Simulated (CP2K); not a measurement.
Band structure of ZnGeP₂ (I-42d, 8 atoms in the cell).

```xyz
8
Lattice="6.5575 0.0000 0.0000 2.1016 6.2116 0.0000 -4.3295 -3.1058 3.8222" Properties=species:S:1:pos:R:3 pbc="T T T"
Zn     3.2787     0.0000     1.9111
Zn     0.0000     0.0000     0.0000
Ge     1.0508     3.1058     1.9111
Ge     4.3295     3.1058     0.0000
P      2.1433     3.8681     0.0174
P      1.0722     0.7906     1.9286
P      0.0214    -2.3152     3.8048
P      5.4221     3.8681     1.8937
```

Computed with PBE, GPW, DZVP-MOLOPT-SR-GTH basis, GTH-PBE potentials (GTH_POTENTIALS) run with CP2K.

Settings: CUTOFF = 600 Ry; REL_CUTOFF = 50 Ry; SMEAR/METHOD = FERMI_DIRAC; ELECTRONIC_TEMPERATURE = 232.09 K; KPOINTS/SCHEME = MONKHORST-PACK 5 5 5; XC_FUNCTIONAL = PBE; Zn/BASIS_SET = DZVP-MOLOPT-SR-GTH; Zn/POTENTIAL = GTH-PBE-q12; Ge/BASIS_SET = DZVP-MOLOPT-SR-GTH; Ge/POTENTIAL = GTH-PBE-q4; P/BASIS_SET = DZVP-MOLOPT-SR-GTH; P/POTENTIAL = GTH-PBE-q5; METHOD = GPW; EPS_DEFAULT = 1e-11.

The starting cell comes from a database of computed structures (which also holds hypothetical and non-ambient phases and stackings), without a prior relaxation at this level. Its lattice was rescaled by a random factor within 2.5 % of one. Values carry the incompleteness of an atom-centred basis.

**Question.** Predict the gap along the standard path and the places of the band edges.

**Answer.** The gap along the path is 1.21 eV, from Γ to a point between Z and S1; the smallest direct gap on it is 1.39 eV.

Levels in eV from the top of the valence band on the SCF mesh, bands 23 to 27:
```csv
point,23,24,25,26,27
Γ,-2.62,-0.08,-0.08,0.00,1.39
X,-1.21,-1.21,-0.74,-0.74,1.34
Y,-1.32,-1.32,-1.10,-1.10,1.73
S,-2.41,-2.15,-1.18,-0.85,1.45
Z,-1.98,-1.98,-1.37,-1.37,1.30
S1,-2.41,-2.15,-1.18,-0.85,1.45
N,-2.52,-1.91,-1.69,-0.98,2.52
P,-1.19,-1.19,-1.11,-1.11,1.99
Y1,-1.32,-1.32,-1.10,-1.10,1.73
```

Higher empty bands are left out: an atom-centred basis made for the valence describes them poorly.
